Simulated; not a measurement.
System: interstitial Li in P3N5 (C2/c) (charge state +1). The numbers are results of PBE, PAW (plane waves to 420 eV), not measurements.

128-site cell at the relaxed PBE lattice, the Γ point alone, smearing 0.01 eV, spin-restricted, no finite-size correction. Energies are static. The charge state is imposed; whether it is stable for some Fermi level was not computed. Sites that were not tried may lie lower. The start lies 0.063 eV above the lowest site run (PBE).

Image 1 of the converged band (one Li atom jumps by itself), 0.056 eV above the start, with the true forces in eV/Å:

```xyz
129
Lattice="16.403 0.000 0.021 0.000 11.811 0.000 -4.015 0.000 8.344" Properties=species:S:1:pos:R:3:forces:R:3 pbc="T T T"
P      1.070     0.113     6.187    0.0020   -0.0026   -0.0045
P      1.113     5.985     6.297    0.0017   -0.0042    0.0024
P      9.301     0.088     6.261   -0.0021    0.0046   -0.0035
P      9.303     6.036     6.311    0.0013    0.0024   -0.0044
P     -1.003     2.867     2.108    0.0046    0.0012    0.0012
P     -1.000     8.734     2.060    0.0014    0.0005   -0.0040
P      7.259     2.873     2.167    0.0019    0.0062    0.0037
P      7.188     8.777     2.073   -0.0052    0.0013   -0.0039
P      4.965     4.073     0.496   -0.0049    0.0031   -0.0015
P      5.003    10.099     0.418    0.0040    0.0080   -0.0081
P     13.183     4.155     0.488   -0.0026   -0.0002   -0.0024
P     13.173    10.068     0.479   -0.0035   -0.0003    0.0000
P      3.294     4.666     7.929   -0.0013    0.0033    0.0033
P      3.343    10.684     7.876    0.0108    0.0041   -0.0002
P     11.521     4.695     7.913    0.0000   -0.0005   -0.0009
P     11.509    10.608     7.904   -0.0082    0.0054    0.0012
P      5.334     1.154     3.757    0.0035    0.0073   -0.0009
P      5.326     7.169     3.709    0.0017    0.0057   -0.0015
P     13.519     1.204     3.725   -0.0031   -0.0015   -0.0001
P     13.523     7.105     3.743   -0.0008    0.0029    0.0021
P      2.976     1.814     4.597    0.0064    0.0038   -0.0111
P      2.969     7.591     4.667   -0.0009   -0.0015   -0.0027
P     11.180     1.748     4.667   -0.0009    0.0001   -0.0056
P     11.174     7.664     4.651   -0.0035    0.0004   -0.0009
N      6.601     3.800     0.918    0.0053    0.0048    0.0017
N      6.636     9.719     0.775   -0.0032   -0.0038   -0.0074
N     14.819     3.825     0.877   -0.0007   -0.0015   -0.0026
N     14.803     9.693     0.836    0.0011    0.0019   -0.0020
N      1.652     5.015     7.574   -0.0033   -0.0038   -0.0062
N      1.709    10.977     7.446    0.0019   -0.0093   -0.0103
N      9.892     5.065     7.551   -0.0012   -0.0013    0.0000
N      9.873    10.925     7.505    0.0003   -0.0044   -0.0035
N     -0.420     3.818     3.370   -0.0007    0.0034   -0.0004
N     -0.395     9.716     3.288    0.0045    0.0051   -0.0033
N      7.777     3.801     3.438   -0.0007    0.0013    0.0024
N      7.795     9.754     3.296   -0.0017    0.0030   -0.0056
N      0.495     5.029     5.064   -0.0023    0.0021   -0.0041
N      0.524    10.970     4.934    0.0019    0.0033   -0.0045
N      8.702     5.067     5.072   -0.0005   -0.0006   -0.0020
N      8.713    10.960     4.992    0.0018   -0.0016   -0.0025
N      2.333     0.940     5.744    0.0084   -0.0068   -0.0101
N      2.478     6.606     5.800   -0.0016    0.0004    0.0008
N     10.623     0.791     5.784    0.0046    0.0004    0.0017
N     10.608     6.757     5.807    0.0016    0.0008    0.0036
N      6.011     1.964     2.554    0.0132   -0.0051   -0.0094
N      5.828     8.148     2.576    0.0017   -0.0014    0.0027
N     14.085     2.154     2.609   -0.0008   -0.0021   -0.0062
N     14.108     8.005     2.593    0.0032    0.0036    0.0012
N      3.809     3.672     6.816    0.0004    0.0039   -0.0025
N      4.069     9.880     6.759    0.0012    0.0048   -0.0013
N     12.064     3.735     6.786    0.0002    0.0003   -0.0019
N     12.128     9.719     6.767    0.0030   -0.0004   -0.0042
N      4.254     4.910     1.606    0.0098    0.0073   -0.0121
N      4.533    11.190     1.483    0.0095    0.0263   -0.0190
N     12.586     5.058     1.628   -0.0003    0.0012   -0.0021
N     12.641    11.041     1.600    0.0017    0.0035   -0.0014
N     -0.055     0.026     0.048    0.0042   -0.0022   -0.0022
N      0.052     5.884    -0.038   -0.0056    0.0025    0.0010
N      7.938     0.241     0.123   -0.0045   -0.0061    0.0172
N      8.227     5.848     0.003   -0.0050    0.0041   -0.0078
N     -2.016    -0.019     4.132    0.0050    0.0067    0.0019
N     -2.020     5.904     4.229   -0.0018   -0.0014   -0.0027
N      6.109    -0.079     4.309    0.0000    0.0002    0.0029
N      6.281     5.997     4.098   -0.0061   -0.0045    0.0028
P     -3.014     3.046     6.274   -0.0023    0.0014   -0.0077
P     -2.985     8.977     6.240    0.0030    0.0036   -0.0010
P      5.170     3.082     6.279    0.0014    0.0071   -0.0067
P      5.246     8.955     6.270    0.0078   -0.0009   -0.0039
P      3.060     5.810     2.097   -0.0048    0.0008    0.0038
P      3.138    11.700     2.077    0.0109    0.0110   -0.0141
P     11.287     5.790     2.129    0.0010    0.0013   -0.0011
P     11.310    11.722     2.090    0.0001    0.0013   -0.0064
P      0.851     1.211     0.491   -0.0053    0.0014   -0.0002
P      0.894     7.106     0.434    0.0006   -0.0005   -0.0027
P      9.089     1.288     0.487   -0.0054    0.0008    0.0005
P      9.066     7.076     0.482   -0.0030   -0.0021    0.0020
P     -0.806     1.670     7.880   -0.0046    0.0022   -0.0078
P     -0.777     7.691     7.893   -0.0026   -0.0009    0.0020
P      7.430     1.742     7.876   -0.0045    0.0022   -0.0013
P      7.399     7.656     7.938   -0.0045    0.0012    0.0010
P      1.203     4.212     3.720    0.0015    0.0054   -0.0009
P      1.240     9.989     3.703    0.0070    0.0014   -0.0020
P      9.425     4.168     3.790    0.0025    0.0029    0.0000
P      9.433    10.069     3.698   -0.0039    0.0036    0.0027
P     -1.139     4.698     4.672   -0.0011    0.0029   -0.0041
P     -1.121    10.600     4.583    0.0002   -0.0036   -0.0026
P      7.067     4.776     4.679    0.0017    0.0053   -0.0059
P      7.093    10.561     4.647    0.0022   -0.0011   -0.0047
N      2.479     0.832     0.856   -0.0019   -0.0052   -0.0024
N      2.534     6.778     0.827   -0.0004   -0.0016   -0.0017
N     10.701     0.841     0.815   -0.0015    0.0001    0.0005
N     10.694     6.752     0.876   -0.0002   -0.0019   -0.0019
N     -2.416     2.105     7.544    0.0016   -0.0030   -0.0004
N     -2.401     8.002     7.486   -0.0006   -0.0013   -0.0015
N      5.793     2.095     7.492   -0.0017   -0.0105   -0.0046
N      5.761     7.983     7.539    0.0022    0.0036   -0.0024
N      3.698     0.863     3.338    0.0061    0.0085   -0.0094
N      3.708     6.757     3.336   -0.0010   -0.0021   -0.0018
N     11.881     0.882     3.343   -0.0011    0.0031   -0.0010
N     11.891     6.755     3.368   -0.0003    0.0022   -0.0022
N      4.622     2.134     4.986    0.0031    0.0049   -0.0079
N      4.586     8.014     5.034    0.0032   -0.0008   -0.0008
N     12.818     2.078     5.042    0.0018    0.0006    0.0023
N     12.806     8.024     5.018    0.0004    0.0001   -0.0037
N     -1.687     3.765     5.818    0.0046    0.0004    0.0042
N     -1.659     9.661     5.729    0.0030    0.0001   -0.0038
N      6.413     3.922     5.824    0.0078   -0.0041    0.0086
N      6.609     9.535     5.741   -0.0025    0.0015   -0.0036
N      1.694     5.230     2.621    0.0044   -0.0014   -0.0046
N      1.948    10.810     2.562    0.0124   -0.0133    0.0035
N      9.968     5.096     2.642    0.0031   -0.0011   -0.0005
N      9.995    10.993     2.554    0.0027   -0.0012   -0.0022
N     -0.290     0.713     6.734    0.0110    0.0125   -0.0090
N     -0.137     6.806     6.769    0.0113    0.0119   -0.0006
N      7.982     0.811     6.735    0.0006   -0.0020   -0.0019
N      7.988     6.739     6.807    0.0020    0.0004    0.0013
N      0.323     2.153     1.636   -0.0019    0.0038   -0.0035
N      0.317     8.037     1.560    0.0019    0.0018    0.0005
N      8.619     2.273     1.629    0.0072    0.0076   -0.0074
N      8.459     7.985     1.611    0.0055   -0.0003   -0.0003
N      4.342     2.686     0.010   -0.0002   -0.0093    0.0358
N      4.037     8.942     0.062   -0.0156    0.0042    0.0125
N     12.328     2.940    -0.004   -0.0036    0.0010   -0.0005
N     12.247     8.879     0.084    0.0035    0.0007   -0.0017
N      2.181     3.043     4.068   -0.0053    0.0035   -0.0006
N      1.996     8.754     4.295   -0.0031   -0.0029    0.0081
N     10.300     2.968     4.255   -0.0009    0.0004    0.0016
N     10.292     8.857     4.163    0.0018   -0.0020   -0.0036
Li     5.900     1.142     0.571   -0.1034   -0.1402    0.2077
```
